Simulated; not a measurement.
Surface dipole of H on the unreconstructed (111) surface of fcc Cu against coverage, at the site 'hollow Cu-Cu-Cu over Cu at depth 2.1 Å', the lowest in the largest cell among the sites where it stayed whole and in place in three cells or more. Each cell holds one H; the change of the work function counts from the clean slab in the same cell, the adsorption energy from ½ H2(g) (no zero-point or thermal terms).

These are PBE (plane waves to 420 eV, PAW) values and carry that method's errors.

Slabs of 4 planes (6.2 Å), the lower half held, dipole-corrected, Fermi-Dirac smearing 0.1 eV, no spin-orbit coupling.

| area an adsorbate A (Å²) | k-mesh | Δφ (eV) | E_ads (eV) | height (Å) | moment of the cell (μB) |
|---|---|---|---|---|---|
| 51.4 | 4x4 | -0.01 | -0.16 | 0.97 | no spin |
| 22.8 | 6x6 | -0.01 | -0.13 | 0.93 | no spin |
| 11.4 | 6x12 | 0.06 | -0.13 | 0.90 | no spin |
| 5.7 | 12x12 | 0.08 | -0.10 | 0.84 | no spin |

All shifts of the work function are under 0.15 eV, near what meshes and slab thickness leave open, so there is no dipole to tell from them.

Topping's model of dipoles that weaken each other is not fitted: it wants three cells n × n with a clear dipole that keeps its sign and shrinks with coverage.

Binding. From the thinnest to the densest layer E_ads moves by 0.06 eV: binding is weaker in the densest layer. The k-meshes are equally dense in all four cells, but the slabs are thin, which leaves some hundredths of an eV open.
